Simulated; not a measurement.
Start of a relaxation of (Bi,Sb) alloy cell Bi7Sb (arsenic (A7) type start):

```xyz
32
Lattice="9.0477 5.2237 3.9379 -9.0477 5.2237 3.9379 0.0000 -10.4474 3.9379" Properties=species:S:1:pos:R:3 pbc="T T T"
Bi    -2.2619    -6.5296     6.7012
Bi    -4.5238    -2.6119     6.7012
Sb    -6.7858     1.3059     6.7012
Bi     2.2619    -6.5296     6.7012
Bi     0.0000     0.0000     2.7633
Bi     0.0000    -2.6119     6.7012
Bi    -2.2619     1.3059     6.7012
Bi    -2.2619    -1.3059    10.6391
Bi    -4.5238     5.2237     6.7012
Bi     4.5238    -2.6119     6.7012
Bi     2.2619     1.3059     6.7012
Bi     2.2619    -1.3059    10.6391
Bi     0.0000     5.2237     6.7012
Bi     0.0000     2.6118    10.6391
Bi     6.7858     1.3059     6.7012
Bi     4.5238     5.2237     6.7012
Bi     6.7858    -1.3059     5.1125
Bi     4.5238     2.6119     5.1125
Bi     2.2619     6.5296     5.1125
Bi    -6.7858    -1.3059     5.1125
Bi     0.0000     0.0000     9.0504
Sb     0.0000    -2.6119     1.1746
Bi    -2.2619     1.3059     1.1746
Bi    -2.2619    -1.3059     5.1125
Bi    -4.5239    -5.2237     5.1125
Bi    -4.5238     2.6118     5.1125
Sb     2.2619     1.3059     1.1746
Sb     2.2619    -1.3059     5.1125
Bi     0.0000    -5.2237     5.1125
Bi     0.0000     2.6118     5.1125
Bi    -2.2619     6.5296     5.1125
Bi     4.5238    -5.2237     5.1125
```

Level of theory: PBE+D3(BJ) (plane waves to 420 eV, PAW). Spin–orbit coupling is left out. Its k-point mesh 4×4×4, Fermi–Dirac width 0.05 eV.

Held fixed: nothing of the cell; free forces relaxed under 0.03 eV/Å.

What does it relax into, and how much energy is released?

The energy falls by 0.264 eV, and the end has space group P1.

```xyz
32
Lattice="9.0122 5.2026 3.8762 -9.0122 5.2037 3.8749 0.0009 -10.4028 3.8709" Properties=species:S:1:pos:R:3 pbc="T T T"
Bi    -2.2363    -6.4991     6.6224
Bi    -4.5337    -2.5994     6.6482
Sb    -6.8049     1.3425     6.6059
Bi     2.2578    -6.5558     6.6030
Bi     0.0557    -0.0351     2.7327
Bi     0.0480    -2.5783     6.5992
Bi    -2.2649     1.3067     6.6334
Bi    -2.2586    -1.2992    10.5140
Bi    -4.5633     5.2146     6.6258
Bi     4.4619    -2.5784     6.5983
Bi     2.2550     1.2362     6.6011
Bi     2.2384    -1.2864    10.5400
Bi    -0.0111     5.2248     6.6474
Bi     0.0186     2.6027    10.5239
Bi     6.8181     1.3263     6.6112
Bi     4.5149     5.2026     6.6286
Bi     6.7714    -1.3019     4.9928
Bi     4.5179     2.5935     4.9923
Bi     2.2495     6.5188     4.9985
Bi    -6.7647    -1.2250     5.0155
Bi    -0.0013     0.0055     8.8689
Sb     0.0612    -2.6189     1.1685
Bi    -2.2259     1.2886     1.1130
Bi    -2.2672    -1.3056     4.9967
Bi    -4.5159    -5.2008     4.9970
Bi    -4.5628     2.5837     5.0160
Sb     2.2485     1.2878     1.1386
Sb     2.2564    -1.3120     4.9875
Bi     0.0245    -5.1965     4.9702
Bi    -0.0008     2.6146     4.9983
Bi    -2.2747     6.5004     4.9899
Bi     4.5018    -5.2006     4.9735
```
